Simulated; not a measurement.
The reference is Li in the bcc (W type) structure (space group Im-3m, No. 229; relaxed with 0.1 eV smearing).

```
CELL_PARAMETERS angstrom
     -1.71714     1.71714     1.71714
      1.71714    -1.71714     1.71714
      1.71714     1.71714    -1.71714
ATOMIC_POSITIONS crystal
  Li 0.00000 0.00000 0.00000
```

Cartesian axes are those of the cell as printed.

Level of theory: plane-wave PAW DFT at the PBEsol level (unnamed code 420 eV), no spin-orbit coupling.

The change: the cell is stretched by 2.50 % along z with no lateral relaxation; the atoms relax in the strained cell.

### Question
Predict the stress tensor and what it implies for the stiffness.

### Answer
Stress of the strained cell less that of the base (GPa, compression positive):
```
   -0.3     0.0     0.0
    0.0    -0.3     0.0
    0.0     0.0    -0.3
```

Then −Δσ_ii/ε with ε = 0.0250 gives secant stiffness values (nonlinear terms included at this strain): C33 ≈ 14 GPa, C13 ≈ 13 GPa and C23 ≈ 13 GPa.

Whether these cells are dynamically stable was not tested.
